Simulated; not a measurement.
# InAs: response to strain

The parent structure is InAs in the zinc blende structure (space group F-43m, No. 216).

```yaml
crystal:
  lattice:
    - [0.00000, 3.01303, 3.01303]
    - [3.01303, 0.00000, 3.01303]
    - [3.01303, 3.01303, 0.00000]
  atoms:
    - { symbol: In, position: [0.00000, 0.00000, 0.00000] }
    - { symbol: As, position: [0.25000, 0.25000, 0.25000] }
```

Cartesian axes are those of the cell as printed.

Strains are applied to the cell and any free atomic positions relax.

The values are results of LDA/PAW, spin-orbit coupling left out, not measurements.

Candidates:
(a) uniaxial strain ε_zz = +3.00 %
(b) uniaxial strain ε_zz = +1.50 %
(c) uniaxial strain ε_zz = −0.50 %

Notes on the quantities. energy relative to the base: free energy F.

Order them by energy relative to the base, lowest first.

(c) uniaxial strain ε_zz = −0.50 % (+0.2 meV/atom), (b) uniaxial strain ε_zz = +1.50 % (+1.6 meV/atom), (a) uniaxial strain ε_zz = +3.00 % (+6.3 meV/atom)

The mesh was chosen for an insulator and is coarse for the gapless case. Whether these cells are dynamically stable was not tested. The final runs are not spin-polarised.
